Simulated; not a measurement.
A 33-atom cell of Cl interstitial in fcc Pd, charge 0, off equilibrium (a step of a relaxation). Computed with PBE, PAW (plane waves to 420 eV). 6×6×6 shifted k-points, no spin polarisation. The relaxation began from host sites. No random moves were made, so the site's symmetry is held. Other starts of this defect can end lower.

```
33
Lattice="7.887 0.000 0.000 0.000 7.887 0.000 0.000 0.000 7.887" Properties=species:S:1:pos:R:3 pbc="T T T"
Pd     0.000     0.000    -0.192
Pd     0.000     2.164     1.972
Pd     2.164     0.000     1.972
Pd     2.030     2.030    -0.058
Pd     0.000     0.000     4.136
Pd     0.000     2.008     5.915
Pd     2.008     0.000     5.915
Pd     2.030     2.030     4.002
Pd     0.000     3.944    -0.036
Pd     0.000     5.724     1.972
Pd     2.008     3.944     1.972
Pd     2.030     5.858    -0.058
Pd     0.000     3.944     3.980
Pd     0.000     5.879     5.915
Pd     1.979     3.944     5.915
Pd     2.030     5.858     4.002
Pd     3.944     0.000    -0.036
Pd     3.944     2.008     1.972
Pd     5.724     0.000     1.972
Pd     5.858     2.030    -0.058
Pd     3.944     0.000     3.980
Pd     3.944     1.979     5.915
Pd     5.879     0.000     5.915
Pd     5.858     2.030     4.002
Pd     3.944     3.944    -0.007
Pd     3.944     5.879     1.972
Pd     5.879     3.944     1.972
Pd     5.858     5.858    -0.058
Pd     3.944     3.944     3.951
Pd     3.944     5.908     5.915
Pd     5.908     3.944     5.915
Pd     5.858     5.858     4.002
Cl     0.000     0.000     1.972
```

### Question
Which atoms (counted from 1) feel the largest forces, and how much energy is released by the end of this relaxation?

### Answer

| atom | Fx | Fy | Fz | size (eV/Å) |
|---|---|---|---|---|
| Pd1 | 0.00 | 0.00 | -0.58 | 0.58 |
| Pd2 | 0.00 | 0.58 | 0.00 | 0.58 |
| Pd3 | 0.58 | 0.00 | 0.00 | 0.58 |
| Pd5 | 0.00 | 0.00 | 0.58 | 0.58 |
| Pd10 | 0.00 | -0.58 | 0.00 | 0.58 |
| Pd19 | -0.58 | 0.00 | 0.00 | 0.58 |
Relaxation lowers the energy by 0.27 eV.
